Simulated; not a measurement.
System: L1₂ (Cu3Au-type) Pt₃Co. Method: rVV10 (plane waves, PAW).

Numerical settings: plane-wave cutoff 520 eV, 14×14×14 k mesh, Fermi–Dirac smearing 0.05 eV, spin-polarised with parallel moments, scalar-relativistic PAW data made under PBE.

Properties against volume:

```csv
V (Å³/atom),P (GPa),moment (μB per cell of 4 atoms)
14.176,15.59,2.72
14.478,9.75,2.78
14.780,4.60,2.84
15.081,0.07,2.89
15.383,-3.92,2.95
15.684,-7.44,2.99
15.986,-10.55,3.03
```
